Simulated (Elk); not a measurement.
Short convergence ladders for Bi (R-3m, 2 atoms in the cell)

```
CELL_PARAMETERS angstrom
      4.14499    -2.26363     0.00000
      4.14499     2.26363     0.00000
      2.90880     0.00000     3.72073
ATOMIC_POSITIONS crystal
  Bi 0.23824 0.23824 0.23824
  Bi 0.76600 0.76600 0.76600
```

Base method: PBEsol, all-electron FP-LAPW, Elk's shipped species files, APW+lo basis with extra local orbitals run with Elk.

Base settings: xctype = 22; rgkmax = 8; stype = 3; swidth = 0.00367493 Ha; ngridk = 3 3 3; gmaxvr = 16 1/bohr; nxlo = 2; lorbcnd = true; rmtscf = 0.98; lmaxi = 3.

**The setting gmaxvr**

The mesh stays at the base's, so the ladder's end is converged at best in this setting alone.

Only quantities that move along the ladder and can be compared are tabulated.

| gmaxvr | free energy less the last step's (meV/atom) |
|---|---|
| 8 1/bohr | -4.67 |
| 10 1/bohr | -3.35 |
| 12 1/bohr | -2.67 |
| 14 1/bohr | -2.00 |
| 16 1/bohr | -1.53 |
| 20 1/bohr | -0.54 |
| 24 1/bohr | 0.00 |

Coarsest gmaxvr that holds the free energy within 1 meV/atom: not settled: the last two steps still differ by 0.54 meV/atom, over half the tolerance, so the ladder does not show it.

**The setting lmaxo**

The mesh stays at the base's, so the ladder's end is converged at best in this setting alone.

Only quantities that move along the ladder and can be compared are tabulated.

| lmaxo | free energy less the last step's (meV/atom) | gap on the mesh (eV) |
|---|---|---|
| 3 | 24.47 | 1.263 |
| 4 | 1.07 | 1.293 |
| 5 | -0.58 | 1.293 |
| 7 | -0.53 | 1.293 |
| 8 | 0.00 | 1.294 |

Bismuth is a semimetal: the gap here is only that between the few k-points of the coarse 3 × 3 × 3 mesh, not a band gap of the crystal.

Coarsest lmaxo that holds the gap on the mesh within 0.02 eV of the last step, with all finer ones: 4; the step before is off by 0.031 eV.

Coarsest lmaxo that holds the free energy within 5 meV/atom of the last step, with all finer ones: 4; the step before is off by 24 meV/atom.

On the base run: the starting cell has typed, rounded lattice constants, without a prior relaxation at this level. Its lattice was rescaled by up to half a per cent. One atom was moved a little off its site on purpose. Spin-orbit coupling is off. Values depend on the basis (sphere radii, cutoffs, local orbitals), which need not be converged.
